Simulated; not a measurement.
Functionals compared on NH2 on the 1x1 (100) surface of rock-salt TiC (cut with top plane C + Ti), one in a 2x2 cell, started at the site 'top C', in the program (plane waves, PAW). The structure was relaxed with PBE; the other rows are single points on it, each with its references at the same level. Cutoff 420 eV (500 eV for r2SCAN).

Host crystal: rock-salt TiC, a metal or without a clear band gap (PBE).

Model: 35-atom slab, 6.6 Å thick at the start under the adsorbate (thin: gaps and levels are the slab's own), 5x5x1 mesh, Fermi-Dirac 0.1 eV, dipole correction, 16 atoms held, the rest relaxed; start symmetry kept, larger cells not searched; spin-polarised, no spin-orbit, no U, no dispersion correction. The starting moment vanished. At the end it is bonded to C. In PBE it is, or lies within 0.03 eV of, the lowest of the starts that converged. These notes are the PBE run's. r2SCAN: The program's check for a lower electronic state was not made. Adsorption energies are against NH3(g) − ½ H2(g). A negative adsorption energy means that the adsorbate is more stable on the surface than in its reference.

| functional | adsorption energy (eV) | work function of the top face (eV) | change of the work function (eV) | magnetic moment of the cell (μB) | rough cost of the single point |
|---|---|---|---|---|---|
| PBE | 0.81 | 3.15 | -1.30 | 0.00 | – |
| RPBE | … | … | … | 0.00 | around 10 core-minutes (rough) |
| r2SCAN | 0.75 | 3.13 | -1.38 | 0.00 | roughly 20 core-minutes |

### Question
Complete the blanks.

### Answer

- RPBE, adsorption energy (eV): 1.10
- RPBE, work function of the top face (eV): 3.01
- RPBE, change of the work function (eV): -1.28

The program is an electronic-structure code.
